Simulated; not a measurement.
# Response to strain in Sn

Take Sn (space group I4_1/amd, No. 141; a = 5.950 Å, c = 3.214 Å; relaxed with 0.1 eV smearing) as the base. Axes: x, y, z lie along a, b, c of the conventional cell.

Strains are applied to the cell and any free atomic positions relax; under biaxial strain the out-of-plane vector relaxes too.

All numbers come from PBE (PAW, no spin-orbit coupling), earlier PAW set.

Notes on the quantities. energy relative to the base: free energy F; pressure: mean of the normal stresses, compression positive.

```tsv
change	energy relative to the base	pressure	space group	shortest interatomic distance
base	0 meV/atom	0.0 GPa	I4_1/amd (No. 141)	3.081 Å
biaxial strain −4.59 %, plane normal [001], relaxed out of plane	+39 meV/atom	3.3 GPa	I4_1/amd (No. 141)	2.960 Å
biaxial strain −4.45 %, plane normal [001], relaxed out of plane	+36 meV/atom	3.2 GPa	I4_1/amd (No. 141)	2.964 Å
biaxial strain −3.35 %, plane normal [001], relaxed out of plane	+20 meV/atom	2.2 GPa	I4_1/amd (No. 141)	2.992 Å
biaxial strain +2.00 %, plane normal [001], relaxed out of plane	+6.5 meV/atom	-1.1 GPa	I4_1/amd (No. 141)	3.136 Å
uniaxial strain ε_xx = +1.31 %	+0.9 meV/atom	-0.6 GPa	Imma (No. 74)	3.098 Å
uniaxial strain ε_zz = −0.37 %	+0.1 meV/atom	0.2 GPa	I4_1/amd (No. 141)	3.081 Å
tensor shear ε_yz = −2.17 %	+3.2 meV/atom	0.1 GPa	C2/m (No. 12)	3.074 Å
```

A biaxial case was relaxed in a doubled cell and then solved in the primitive one. No phonon test of stability was made.
